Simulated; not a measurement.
Bader charge (e) of the atoms of the slab's upper half, from the top down, for a constructed model of the (0001) surface of hcp Co, ferromagnetic, a pseudomorphic layer of Pd in the other hollow (bottom of the slab: a bare face, its two planes held).

All values below come from PBE (plane waves to 420 eV, PAW).

Set-up: 7 atoms, 12.4 Å thick at the start with caps and adatoms (thin: gaps and levels are the slab's own); mesh 17x17x1; 0.1 eV smearing; dipole correction on; 2 atoms held, the rest relaxed; held to the start's symmetry, so lower structures may exist; spin-polarised, ending with about 10.2 μB a cell; orders that need a larger cell were not tried, no spin-orbit, no U. In PBE it is, or lies within 0.01 eV a 1x1 cell of, the lowest of the 2 structures of its composition computed so far; subsurface sites and larger cells were not tried.

Q: The atoms and their depths (Å) are Pd7 0.00, Co6 2.26, Co5 4.25. Give the Bader charge (e) of each.

A: Pd7 -0.14, Co6 0.13, Co5 0.00.
